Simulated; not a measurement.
Consider TiN in the rock salt structure (space group Fm-3m, No. 225; a = 4.2474 Å; relaxed with 0.1 eV smearing). Axes: x, y, z lie along the cube axes.

(Cell as relaxed with PBE.)

Levels (PAW, earlier PAW set): PBE (420 eV, spin-orbit coupling left out); PBEsol (420 eV, no spin-orbit coupling).

Each level relaxes its own structure.

```
base                     PBE   PBEsol
-------------------  -------  -------
volume per atom      9.58 Å³  9.29 Å³
lattice parameter a  4.247 Å  4.204 Å
band gap                zero     zero
```

Now apply this change: the symmetric strain tensor [0.0082 -0.0048 -0.0029; -0.0048 -0.0032 -0.0067; -0.0029 -0.0067 -0.0075]; the atoms relax in the strained cell.

```csv
quantity,PBE,PBEsol
shortest interatomic distance,2.108 Å,2.087 Å
"stress (xx, yy, zz, yz, xz, xy; compression positive)","(-3.2, 1.9, 3.9, 2.3, 0.9, 1.6) GPa","(-3.7, 2.1, 4.4, 2.4, 1.0, 1.6) GPa"
energy relative to the base (free energy F),+3.4 meV/atom,+3.6 meV/atom
```

PBE's shortest interatomic distance lies 0.021 Å above PBEsol's (1.0 %). Neither level is exact; PBEsol is the comparison here, not a measurement.

No phonon test of stability was made. All final runs are without spin polarisation. An odd electron count without spin: TiN.
